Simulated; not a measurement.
Consider ZrSe2 in the CdI2 type structure (space group P-3m1, No. 164; layered, stacked along the Cartesian z axis).

```
ZrSe2
1.0
    3.73508     0.00000     0.00000
   -1.86754     3.23467     0.00000
    0.00000     0.00000     6.03154
Zr Se
1 2
Direct
  0.00000   0.00000   0.00000
  0.33333   0.66667   0.26507
  0.66667   0.33333   0.73493
```

Cartesian axes are those of the cell as printed.

Computed with PBE-D3(BJ)/PAW, no spin-orbit coupling.

For the base:

```
Quantity                         Result
-----------------------------  --------
Pressure                        0.0 GPa
Shortest interatomic distance  268.4 pm
Band gap                           zero
```

One thing is altered: the cell is stretched by 0.50 % along x with no lateral relaxation, atoms relaxed at fixed cell.

Q: How does this affect the energy relative to the base?

A: The energy stays essentially unchanged.

Q: What does the calculation give for the pressure after the change?

A: The pressure (mean of the normal stresses, compression positive) goes from zero to -0.2 GPa.

Q: Estimate the effect on the shortest interatomic distance.

A: The shortest interatomic distance remains 268.4 pm.

Q: What happens to the band gap?

A: The band gap is still zero.

The cells carry an imposed strain or load. No phonon test of stability was made. The final runs are not spin-polarised. Gaps under 0.05 eV, about the width of the smearing, are given as zero. A zero or small gap of ZrSe2 can be the functional's error rather than a property of the material.
